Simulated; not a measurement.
## Ge: response to strain

The parent structure is Ge in the diamond structure (space group Fd-3m, No. 227; a = 5.6762 Å). Axes: x, y, z lie along the cube axes.

Strains are applied to the cell and any free atomic positions relax; under biaxial strain the out-of-plane vector relaxes too.

Calculations: PBEsol, spin-orbit coupling left out.

Candidates:
(a) biaxial strain −2.50 %, plane normal [111], relaxed out of plane
(b) biaxial strain +1.25 %, plane normal [111], relaxed out of plane
(c) biaxial strain +1.67 %, plane normal [111], relaxed out of plane
(d) biaxial strain +0.42 %, plane normal [111], relaxed out of plane

Notes on the quantities. energy relative to the base: free energy F.

Q: Order them by energy relative to the base, lowest first.

A: (d) biaxial strain +0.42 %, plane normal [111], relaxed out of plane (+0.4 meV/atom), (b) biaxial strain +1.25 %, plane normal [111], relaxed out of plane (+3.5 meV/atom), (c) biaxial strain +1.67 %, plane normal [111], relaxed out of plane (+6.1 meV/atom), (a) biaxial strain −2.50 %, plane normal [111], relaxed out of plane (+15 meV/atom)

Whether these cells are dynamically stable was not tested.
